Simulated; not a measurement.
**TiO2, response to strain**

Take TiO$_{2}$ in the anatase structure (space group I4_1/amd, No. 141) as the base.

```
CELL_PARAMETERS angstrom
     -1.89921     1.89921     4.85192
      1.89921    -1.89921     4.85192
      1.89921     1.89921    -4.85192
ATOMIC_POSITIONS crystal
  Ti 0.50000 0.50000 0.00000
  Ti 0.25000 0.75000 0.50000
  O  0.29360 0.29360 0.00000
  O  0.04360 0.54360 0.50000
  O  0.45640 0.95640 0.50000
  O  0.70640 0.70640 0.00000
```

Cartesian axes are those of the cell as printed.

Strains are applied to the cell and any free atomic positions relax; under biaxial strain the out-of-plane vector relaxes too.

Computed with PBE, PAW, 420 eV (no spin-orbit coupling), earlier PAW set.

For the base:

The band gap is 2.13 eV.

Question: The aim is a band gap between 2.40 eV and 2.55 eV. Which of these changes reaches it?
A. isotropic strain +0.20 %
B. tensor shear ε_xz = +3.65 %
C. biaxial strain −3.66 %, plane normal [001], relaxed out of plane

Answer: C, biaxial strain −3.66 %, plane normal [001], relaxed out of plane. It gives 2.48 eV; tensor shear ε_xz = +3.65 % gives 2.15 eV; isotropic strain +0.20 % gives 2.12 eV. Changes not listed may reach it too

No phonon test of stability was made. The final runs are not spin-polarised.
